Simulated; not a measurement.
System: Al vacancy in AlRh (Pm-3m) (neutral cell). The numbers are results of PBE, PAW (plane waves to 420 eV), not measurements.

Cell of 54 host sites held at the relaxed PBE lattice; a 2×2×2 k-point mesh shifted by half a step; Fermi-Dirac width 0.10 eV, spin-restricted; finite-size errors left in. Energies are static. Forms of the defect that were not tried may lie lower.

Barriers: single points on a 3×3×3 k-point mesh shifted by half a step at the bands' geometries (they differ from the bands' own by up to 0.07 eV, and are uncertain by about as much).

The step: a nearby Al atom hops onto the vacant site. Atoms about the jump, Cartesian Å from the middle of the jump, before and after:

```
atom    x0     y0     z0     x1     y1     z1
----  ----  -----  -----  -----  -----  -----
Al1   1.44   0.00   0.00  -1.44   0.00   0.00
Rh2   0.01  -1.51  -1.51  -0.01  -1.51  -1.51
Rh3   0.01   1.51  -1.51  -0.01   1.51  -1.51
Rh4   0.01   1.51   1.51  -0.01   1.51   1.51
Rh5   0.01  -1.51   1.51  -0.01  -1.51   1.51
```

Q: Where do these atoms stand at the saddle point, and how high is it?

A: 
| atom | x | y | z |
|---|---|---|---|
| Al1 | 0.00 | 0.01 | -0.01 |
| Rh2 | 0.00 | -1.62 | -1.63 |
| Rh3 | 0.00 | 1.64 | -1.63 |
| Rh4 | 0.00 | 1.64 | 1.62 |
| Rh5 | 0.00 | -1.62 | 1.62 |
It lies 2.07 eV above the start and 2.07 eV above the end. The saddle point's order was not checked, and it lies on a symmetry element of the cell, where a band can be held.
